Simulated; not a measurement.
The slab is beta-cristobalite SiO2(100) with geminal silanols, 2x2 cell, lowest Si atoms H-capped and held; cell 10.3 x 10.3 Å; in-plane lattice constant set by hand; about 5 Å thick over its heavy atoms, 20 atoms held. Calculation: PBE-D3(BJ) (plane waves to 420 eV, PAW). k mesh 1 x 1 x 1. The slab states were run without spin polarisation. A thicker slab, a larger cell or a denser mesh can move such energies by a tenth of an eV or more. Energies are static: no zero-point or thermal part. Relaxed states are local minima reached from one prepared geometry each.

One H2O a cell is brought to the surface left by an earlier step (B2H6 exchanges a ligand with a surface O-H group and H2 forms), after H2 has left. Relaxed result near the molecule:

```
atom   x (Å)   y (Å)  z (Å)
-----  -----  ------  -----
Si(2)  5.333   0.375  5.730
Si(3)  5.290   5.527  5.710
O(16)  5.715   1.703  4.874
O(17)  4.872   9.421  4.820
O(19)  5.732   6.851  4.881
O(40)  1.321   5.050  6.712
H(41)  2.224   5.320  6.458
O(44)  4.163   0.730  6.814
H(45)  3.210   0.519  6.630
O(46)  6.717  10.338  6.553
H(47)  6.652   9.551  7.125
O(48)  6.515   5.054  6.687
H(49)  6.203   4.294  7.247
O(50)  3.966   5.944  6.634
B(a0)  3.824   6.870  7.654
B(a1)  5.138   7.917  8.231
H(a2)  4.246   8.143  7.330
H(a3)  4.788   6.749  8.641
H(a5)  2.761   6.968  8.195
H(a6)  6.218   7.831  7.713
H(a7)  4.907   8.675  9.123
O(b0)  4.936   3.212  8.024
H(b1)  4.093   3.672  8.165
H(b2)  4.665   2.332  7.673
```

What is the adsorption energy against the free H2O and the slab before, and how much of it is dispersion?

-0.66 eV (negative: bound); the D3 term gives -0.17 eV of it. Hydrogen-bond contacts: O(b0)...H(49) 1.84 Å, H(b2)...O(44) 1.89 Å.

The cristobalite slab is an idealised model of a hydroxylated silica surface, not a relaxed bulk phase.
